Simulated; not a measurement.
A structure of (Ga,Ir)2O3 alloy cell GaIr7O12 (corundum start) off equilibrium:

```
CELL_PARAMETERS angstrom
      0.00003    -6.21386    -4.38174
     -5.39690     3.11007    -4.38510
      5.39686     3.11001    -4.38509
ATOMIC_POSITIONS crystal
  Ir 0.35501 0.34923 0.84656
  Ir 0.34587 0.84357 0.34158
  Ir 0.84444 0.34450 0.35222
  Ir 0.84357 0.85084 0.84690
  Ir 0.65886 0.65668 0.15899
  Ga 0.62640 0.12900 0.62879
  Ir 0.15126 0.65491 0.65424
  Ir 0.15520 0.15296 0.15180
  Ir 0.15413 0.15841 0.65642
  Ir 0.14499 0.65344 0.15077
  Ir 0.65556 0.14779 0.15551
  Ir 0.65643 0.65310 0.64916
  Ga 0.87360 0.87121 0.37100
  Ir 0.84113 0.34101 0.84332
  Ir 0.34874 0.84576 0.84508
  Ir 0.34481 0.34819 0.34704
  O  0.75000 0.91568 0.58432
  O  0.75000 0.40965 0.09036
  O  0.24292 0.90762 0.08191
  O  0.25709 0.41810 0.59239
  O  0.25000 0.08608 0.41390
  O  0.25000 0.59027 0.90974
  O  0.75194 0.09451 0.91362
  O  0.74805 0.58638 0.40549
  O  0.91255 0.08425 0.24874
  O  0.90980 0.58769 0.75131
  O  0.41596 0.09059 0.75422
  O  0.41021 0.58728 0.24522
  O  0.08962 0.91831 0.75605
  O  0.08703 0.40924 0.25046
  O  0.58729 0.90362 0.24706
  O  0.59757 0.41524 0.75204
  O  0.08404 0.74578 0.40942
  O  0.08976 0.25474 0.91269
  O  0.59020 0.74869 0.91230
  O  0.58745 0.25126 0.41576
  O  0.91272 0.25294 0.59638
  O  0.90243 0.74796 0.08477
  O  0.41298 0.24955 0.09077
  O  0.41038 0.74395 0.58169
```

Calculation: PBE (plane waves to 420 eV, PAW). No spin–orbit coupling. Its k-point mesh 3×3×3, Fermi–Dirac width 0.01 eV.

What forces act on the atoms (eV/Å, in the order given), and what is the pressure?


| atom | Fx | Fy | Fz |
|---|---|---|---|
| Ir1 | -0.100 | 0.140 | -2.252 |
| Ir2 | 0.019 | -0.216 | -1.649 |
| Ir3 | -0.242 | -0.053 | -2.149 |
| Ir4 | 0.309 | 0.229 | -2.099 |
| Ir5 | -0.090 | -0.030 | 0.961 |
| Ga6 | -0.035 | -0.092 | -0.780 |
| Ir7 | 0.430 | -0.120 | 1.800 |
| Ir8 | -0.204 | -0.163 | 2.008 |
| Ir9 | 0.019 | 0.216 | 1.649 |
| Ir10 | -0.100 | -0.141 | 2.253 |
| Ir11 | -0.242 | 0.053 | 2.149 |
| Ir12 | 0.309 | -0.229 | 2.099 |
| Ga13 | -0.034 | 0.092 | 0.780 |
| Ir14 | -0.090 | 0.029 | -0.960 |
| Ir15 | 0.430 | 0.120 | -1.800 |
| Ir16 | -0.204 | 0.163 | -2.008 |
| O17 | 0.667 | 0.000 | 0.000 |
| O18 | 1.098 | 0.000 | 0.000 |
| O19 | 1.040 | 0.054 | -0.580 |
| O20 | 1.040 | -0.054 | 0.581 |
| O21 | -1.153 | 0.001 | -0.001 |
| O22 | -0.890 | 0.000 | 0.001 |
| O23 | -0.239 | 0.138 | 0.556 |
| O24 | -0.239 | -0.138 | -0.556 |
| O25 | -0.431 | 0.763 | -0.325 |
| O26 | -0.699 | 0.824 | 0.022 |
| O27 | -0.404 | 0.655 | 0.327 |
| O28 | -0.437 | 0.915 | -0.117 |
| O29 | 0.293 | -0.827 | 0.533 |
| O30 | 0.414 | -0.565 | 0.010 |
| O31 | 0.330 | -0.342 | -0.622 |
| O32 | 0.186 | -0.436 | 0.639 |
| O33 | -0.404 | -0.655 | -0.327 |
| O34 | -0.438 | -0.915 | 0.114 |
| O35 | -0.699 | -0.824 | -0.023 |
| O36 | -0.430 | -0.763 | 0.324 |
| O37 | 0.329 | 0.343 | 0.623 |
| O38 | 0.186 | 0.436 | -0.640 |
| O39 | 0.414 | 0.565 | -0.008 |
| O40 | 0.293 | 0.827 | -0.533 |

Pressure: 3.08 GPa.
